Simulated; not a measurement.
## Effect of pressure 0.9 GPa on LiF

Base system: LiF in the rock salt structure (space group Fm-3m, No. 225; a = 4.068 Å).

One thing is altered: a hydrostatic pressure of 0.9 GPa.

Level of theory: PBE (PAW; 420 eV plane waves; no SOC). Γ-centred 14×14×14 mesh, Fermi–Dirac width 0.05 eV.

The volume per atom falls by 0.107 Å³ (8.41 Å³ → 8.31 Å³) and the density goes up by 0.03 g/cm³, from 2.56 g/cm³ to 2.59 g/cm³. The lattice parameter a decreases by 0.017 Å to 4.051 Å and the shortest interatomic distance shrinks by 0.009 Å to 2.025 Å. The enthalpy H = E + PV relative to the base's energy amounts to +0.05 eV/atom and the band gap increases by 0.11 eV, from 8.83 eV to 8.94 eV. The gap character stays direct at Γ and the electron mass goes from 0.86 mₑ (at Γ) to 0.87 mₑ (at Γ).

Load acts through the strain it causes; cell and atoms are relaxed under it. Effective masses come from finite differences of ±0.01 Å⁻¹. No phonon test of stability was made.
